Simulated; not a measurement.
**A computed series for CsPbBr3: response to strain**

The parent structure is CsPbBr₃ in the cubic perovskite structure (space group Pm-3m, No. 221; a = 5.872 Å).

Strains are applied to the cell and any free atomic positions relax.

The values are results of PBEsol, no spin-orbit coupling, not measurements.

Notes on the quantities. electron mass: degenerate bands, along [100]; energy relative to the base: free energy F.

| change | electron mass | energy relative to the base | width of the top valence band | pressure | volume per atom |
|---|---|---|---|---|---|
| base | 0.077, 0.74, 0.74 mₑ (at R) | 0 meV/atom | 2.07 eV | 0.00 GPa | 40.50 Å³ |
| isotropic strain −3.00 % | 0.059, 0.65, 0.65 mₑ (at R) | +25 meV/atom | 2.72 eV | 2.45 GPa | 36.96 Å³ |
| isotropic strain −2.40 % | 0.063, 0.67, 0.67 mₑ (at R) | ? | 2.58 eV | 1.87 GPa | 37.65 Å³ |
| isotropic strain −1.80 % | 0.067, 0.68, 0.68 mₑ (at R) | +8.5 meV/atom | 2.45 eV | 1.34 GPa | 38.35 Å³ |
| isotropic strain −1.20 % | 0.070, 0.70, 0.70 mₑ (at R) | +3.7 meV/atom | 2.32 eV | 0.85 GPa | 39.05 Å³ |
| isotropic strain −0.60 % | 0.074, 0.72, 0.72 mₑ (at R) | +0.9 meV/atom | ? | 0.41 GPa | 39.77 Å³ |

Problem. Complete the table.

Solution. 
- isotropic strain −2.40 %, energy relative to the base: +15 meV/atom
- isotropic strain −0.60 %, width of the top valence band: 2.19 eV

Spin-orbit coupling, missing from the scalar runs, can matter with Pb. The levels and masses belong to the bands next to the band gap. Masses are band curvatures over ±0.01 Å⁻¹ around the edge. Whether these cells are dynamically stable was not tested. Many cubic perovskites are stable only at high temperature; tilts and polar distortions were not tested. This is not the structure that CsPbBr3 has at room temperature and ambient pressure.
